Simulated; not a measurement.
Base system: TlBiS$_{2}$ (space group R-3m, No. 166; a = 4.1572 Å, c = 22.3342 Å (hexagonal axes)). Axes: x lies along a and z along c of the hexagonal cell.

Calculations: PBE/PAW, no spin-orbit coupling.

Strains are applied to the cell and any free atomic positions relax; under biaxial strain the out-of-plane vector relaxes too.

One change was made to it. Results:

```json
[
 {"quantity": "volume per atom", "base": "27.86 Å³", "after": "27.33 Å³"},
 {"quantity": "width of the top valence band", "base": "1.72 eV", "after": "1.80 eV"}
]
```

Question: Which change produced these results?
A) biaxial strain −3.00 %, plane normal [001], relaxed out of plane
B) biaxial strain −1.20 %, plane normal [001], relaxed out of plane
C) biaxial strain −1.80 %, plane normal [001], relaxed out of plane
D) biaxial strain −2.40 %, plane normal [001], relaxed out of plane
E) biaxial strain −0.60 %, plane normal [001], relaxed out of plane

Answer: C, biaxial strain −1.80 %, plane normal [001], relaxed out of plane. For comparison, the volume per atom in the other runs: biaxial strain −2.40 %, plane normal [001], relaxed out of plane gives 27.15 Å³; biaxial strain −3.00 %, plane normal [001], relaxed out of plane gives 26.96 Å³; biaxial strain −1.20 %, plane normal [001], relaxed out of plane gives 27.50 Å³; biaxial strain −0.60 %, plane normal [001], relaxed out of plane gives 27.68 Å³.

Spin-orbit coupling, missing from the scalar runs, can matter with Bi and Tl. The levels and masses belong to the bands next to the band gap. Whether these cells are dynamically stable was not tested.
